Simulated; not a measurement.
The reference is W in the bcc (W type) structure (space group Im-3m, No. 229; a = 3.1837 Å). Axes: x, y, z lie along the cube axes.

Calculations: Kohn–Sham DFT with the PBE functional, run with PAW and 420 eV plane waves, without spin-orbit coupling, earlier PAW set.

The change: a free-standing slab of 3 layers (3 atoms, 1 a layer) is cut normal to [110], with 15 Å of vacuum and the in-plane cell held at bulk.

Task: What happens to the excess energy per area of both faces and change of the spacing d12 from its bulk value of 2.251 Å?

Result: The excess energy per area of both faces (slab less bulk energy over the cell's area: twice a surface energy) amounts to 6.7 J/m² (uncertain by up to 0.07 J/m²); the change of the spacing d12 from its bulk value of 2.251 Å amounts to -3.1 %.

Slab and bulk use different k-meshes, which limits the precision of the excess energy. Stability against distortions was not tested. All final runs are without spin polarisation.
